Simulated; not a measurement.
```yaml
crystal:
  lattice:
    - [0.00385, 4.48441, 4.46811]
    - [4.47196, 0.00000, 4.47196]
    - [4.49787, 4.51423, -0.02591]
  atoms:
    - { symbol: Cd, position: [0.00000, 0.00000, 0.00000] }
    - { symbol: Mg, position: [0.00000, 0.00000, 0.50000] }
    - { symbol: Cd, position: [0.00000, 0.50000, 0.00000] }
    - { symbol: Mg, position: [0.00000, 0.50000, 0.50000] }
    - { symbol: Mg, position: [0.50000, 0.00000, 0.00000] }
    - { symbol: Zn, position: [0.50000, 0.00000, 0.50000] }
    - { symbol: Cd, position: [0.50000, 0.50000, 0.00000] }
    - { symbol: Zn, position: [0.50000, 0.50000, 0.50000] }
    - { symbol: O, position: [0.24635, 0.23328, 0.26691] }
    - { symbol: O, position: [0.26687, 0.25015, 0.73282] }
    - { symbol: O, position: [0.24635, 0.75346, 0.26691] }
    - { symbol: O, position: [0.25987, 0.76187, 0.71639] }
    - { symbol: O, position: [0.74013, 0.23813, 0.28361] }
    - { symbol: O, position: [0.75365, 0.24654, 0.73309] }
    - { symbol: O, position: [0.73313, 0.74985, 0.26718] }
    - { symbol: O, position: [0.75365, 0.76672, 0.73309] }
```

The mixing enthalpy is taken against the end members in the rock salt type (which need not be the stable form of ZnO), relaxed in the same cell and mesh.

Method: PBE (plane waves to 420 eV, PAW). Scalar-relativistic, without spin–orbit coupling; PBE gaps are too small against experiment. Its k-point mesh 4×4×4, Fermi–Dirac width 0.01 eV.

### Question
Give the composition and order of this alloy cell, and its volume, bond lengths, mixing enthalpy and gap.

### Answer
A 16-atom cell of (Mg,Zn,Cd)O started in the rock salt structure, site fractions Mg 0.375, Zn 0.250, Cd 0.375, short-range order -0.14 among the nearest mixed sites (0 is random, a negative value favours unlike neighbours), space group C2/m at the end, an ordered arrangement that its symmetry holds.
```
Item                                                                                              Result
----------------------------------------------------------  --------------------------------------------
volume per atom                                                                                 11.30 Å³
Cd–O bonds                                                  2.331 Å on average, from 2.312 to 2.362 (18)
Mg–O bonds                                                  2.214 Å on average, from 2.146 to 2.255 (18)
O–Zn bonds                                                  2.168 Å on average, from 2.148 to 2.191 (12)
mixing enthalpy per site of the mixed sublattice                                                 125 meV
departure of the mean lattice parameter from Vegard's line                                        +0.5 %
PBE gap over the mesh and listed points off it                                                   0.58 eV
```
